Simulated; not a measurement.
**A computed series for CsPbCl3: pressure series**

Consider CsPbCl3 in the cubic perovskite structure (space group Pm-3m, No. 221; a = 5.619 Å).

Cell and atoms are relaxed at each pressure.

Level of theory: DFT with PBEsol, PAW potentials and a 420 eV plane-wave cutoff, without spin-orbit coupling.

```
variant           band gap  shortest interatomic distance     density
----------------  --------  -----------------------------  ----------
base               1.83 eV                       280.9 pm  4.18 g/cm³
pressure −2 GPa    2.22 eV                       290.6 pm  3.78 g/cm³
pressure −1 GPa    2.02 eV                       285.1 pm  4.00 g/cm³
pressure 1.8 GPa   1.53 eV                       275.2 pm  4.45 g/cm³
pressure 4.2 GPa   1.17 eV                       269.4 pm  4.74 g/cm³
pressure 9 GPa     0.56 eV                       261.4 pm  5.19 g/cm³
pressure 18 GPa       zero                       251.4 pm  5.83 g/cm³
pressure 30 GPa       zero                       242.7 pm  6.48 g/cm³
pressure 45 GPa       zero                       235.1 pm  7.13 g/cm³
pressure 60 GPa       zero                       229.2 pm  7.70 g/cm³
```

A case with no gap was solved on a k-mesh chosen for an insulator, which is coarse for it. Spin-orbit coupling, missing from the scalar runs, can matter with Pb. Load acts through the strain it causes; cell and atoms are relaxed under it. Whether these cells are dynamically stable was not tested. No other phases were tried under pressure. The final runs are not spin-polarised. Many cubic perovskites are stable only at high temperature; tilts and polar distortions were not tested. This is not the structure that CsPbCl3 has at room temperature and ambient pressure. The zero or small gap of CsPbCl3 under pressure 18 GPa, CsPbCl3 under pressure 30 GPa, CsPbCl3 under pressure 45 GPa and CsPbCl3 under pressure 60 GPa can change with the level of theory.
